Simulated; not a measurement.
Effect of biaxial strain +1.00 %, plane normal [001], relaxed out of plane on Ir

The reference is Ir in the fcc (Cu type) structure (space group Fm-3m, No. 225; a = 3.872 Å; relaxed with 0.1 eV smearing). Axes: x, y, z lie along the cube axes.

Perturbation: tensile biaxial strain of 1.00 % in the plane normal to [001], as in epitaxy on a mismatched substrate; the out-of-plane cell vector and the atoms relax.

Calculations: PBE, without spin-orbit coupling. Γ-centred 29×29×29 mesh, Fermi–Dirac width 0.1 eV.

The volume per atom increases by 0.176 Å³ to 14.68 Å³ and the space group goes from Fm-3m (No. 225) to I4/mmm (No. 139). The shortest interatomic distance rises by 0.003 Å to 2.741 Å and the energy increases by 5.5 meV/atom. The pressure (mean of the normal stresses, compression positive) goes from zero to -4.0 GPa and the band gap is still zero. The out-of-plane strain amounts to -0.78 % and the ratio −ε⊥/ε∥ comes out as 0.78.

Stability against distortions was not tested. All final runs are without spin polarisation.
